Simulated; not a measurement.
Consider a 16-atom cell of (Zn,Cd)GeP2 started in the chalcopyrite structure, site fractions Zn 0.500, Cd 0.500, short-range order 0.00 among the nearest mixed sites of the first mixed sublattice (0 is random, a negative value favours unlike neighbours), space group P222_1 at the end, an ordered arrangement that its symmetry holds. Its start:

```xyz
16
Lattice="5.6643 0.0000 0.0000 0.0000 5.6594 0.0000 0.0000 0.0000 10.9309" Properties=species:S:1:pos:R:3 pbc="T T T"
Zn     0.0000     0.0000     0.0499
Cd     2.8322     2.8297     5.4165
Zn     0.0000     2.8297     2.6828
Cd     2.8322     0.0000     8.2471
Ge     0.0000     0.0000     5.3902
Ge     2.8322     2.8297     0.0684
Ge     2.8322     0.0000     2.6643
Ge     0.0000     2.8297     8.2734
P      1.2324     1.4149     6.8318
P      4.2233     4.2446     1.3664
P      4.3129     1.5153     9.6970
P      1.3514     4.3450     3.9666
P      1.4410     1.4149     1.3664
P      4.4319     4.2446     6.8318
P      4.3129     1.3144     3.9666
P      1.3514     4.1442     9.6970
```

All values below come from PBE (plane waves to 420 eV, PAW). Scalar-relativistic, without spin–orbit coupling; PBE gaps are too small against experiment. Its k-point mesh 4×4×2, Fermi–Dirac width 0.01 eV.

### Question
Predict the alloy's volume, bond lengths and gap.

### Answer
The volume per atom comes out as 21.80 Å³ and the Ge–P bonds (within 1.22 times the sum of covalent radii) is 2.363 Å on average, from 2.358 to 2.368 (16). The P–Zn bonds (within 1.22 times the sum of covalent radii) is 2.423 Å on average, from 2.423 to 2.424 (8). The Cd–P bonds (within 1.22 times the sum of covalent radii) is 2.538 Å on average, from 2.537 to 2.538 (8) and the PBE gap over the mesh and listed points off it comes out as 0.82 eV.
